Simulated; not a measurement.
The reference is PbTiO3 (space group P4mm, No. 99; a = 3.8419 Å, c = 4.4871 Å). Axes: x, y, z lie along a, b, c of the conventional cell.

Level of theory: r2SCAN, no spin-orbit coupling.

Strains are applied to the cell and any free atomic positions relax.

One change was made to it. Results:

The energy increases by 19 meV/atom; the largest internal atomic displacement is 0.088 Å.

Question: What was done to the base?
(A) isotropic strain +2.31 %
(B) isotropic strain +5.83 %
(C) tensor shear ε_xz = −2.40 %

Answer: A, isotropic strain +2.31 %. For comparison, the energy relative to the base in the other runs: isotropic strain +5.83 % gives +101 meV/atom; tensor shear ε_xz = −2.40 % gives +4.9 meV/atom.

Stability against distortions was not tested. The final runs are not spin-polarised.
